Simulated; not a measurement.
Start from Sr in the fcc (Cu type) structure (space group Fm-3m, No. 225).

```yaml
crystal:
  lattice:
    - [0.00000, 3.01446, 3.01446]
    - [3.01446, 0.00000, 3.01446]
    - [3.01446, 3.01446, 0.00000]
  atoms:
    - { symbol: Sr, position: [0.00000, 0.00000, 0.00000] }
```

Cartesian axes are those of the cell as printed.

Level of theory: PBE (PAW; 420 eV plane waves; scalar-relativistic without spin-orbit coupling).

Strains are applied to the cell and any free atomic positions relax.

One change was made to it. Results:

The pressure (mean of the normal stresses, compression positive) remains 0.0 GPa; the energy is nearly the same; the band gap stays zero.

Task: What was done to the base?
A. uniaxial strain ε_zz = +0.50 %
B. uniaxial strain ε_zz = +3.00 %
C. uniaxial strain ε_zz = −3.00 %

Result: A, uniaxial strain ε_zz = +0.50 %. For comparison, the energy relative to the base in the other runs: uniaxial strain ε_zz = −3.00 % gives +2.3 meV/atom; uniaxial strain ε_zz = +3.00 % gives +2.2 meV/atom.

No phonon test of stability was made.
